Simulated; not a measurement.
# A computed series for Zr: response to strain

Consider Zr in the hcp (Mg type) structure (space group P6_3/mmc, No. 194; a = 3.230 Å, c = 5.179 Å; relaxed with 0.1 eV smearing). Axes: x lies along a and z along c of the hexagonal cell.

Strains are applied to the cell and any free atomic positions relax.

All numbers come from DFT with PBE, PAW potentials and a 420 eV plane-wave cutoff, spin-orbit coupling left out.

Notes on the quantities. energy relative to the base: free energy F.

```csv
uniaxial strain ε_xx (%),energy relative to the base (meV/atom)
0,0.0
0.5,0.3
1,1.0
1.5,2.2
2,3.8
2.5,?
3,8.4
```

**Question.** Fit ΔE = Aε² + Bε³ (ε in %) to the rows shown and predict the withheld row.

**Answer.** Least squares on the printed values gives A = 1.01 and B = -0.025 meV/atom (largest residual 0.1 meV/atom); this predicts 5.9 meV/atom, and the run gives 5.9 meV/atom, in agreement.

No phonon test of stability was made. All final runs are without spin polarisation.
